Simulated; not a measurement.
**La2O3 (space group P-3m1, No. 164)**

Space group P-3m1 (No. 164); a = b = 3.9062 Å, c = 6.0399 Å, α = β = 90.00°, γ = 120.00°

| atom | site | symmetry | x | y | z |
|---|---|---|---|---|---|
| La | 2d | 3m. | 0.6667 | 0.3333 | 0.2454 |
| O | 2d | 3m. | 0.3333 | 0.6667 | 0.3540 |
| O | 1a | -3m. | 0.0000 | 0.0000 | 0.0000 |

Method: PBEsol, PAW, cutoff 420 eV, scalar-relativistic without spin-orbit coupling. Settings: 8×8×5 k-points, 0.05 eV Fermi–Dirac smearing.

| Quantity | Result |
|---|---|
| Volume per atom | 15.96 Å³ |
| Density | 6.78 g/cm³ |
| Band gap | 3.77 eV, indirect, from a point on the H–A line, (0.262, 0.262, 0.5), to K |
| Electron mass | 1.3 mₑ |
| Total energy | -2802.945 eV/atom (σ→0; compares only within this code and set-up) |

Effective masses come from finite differences of ±0.01 Å⁻¹. Stability against distortions was not tested. The base started in C2/m and relaxed to P-3m1 at this level.
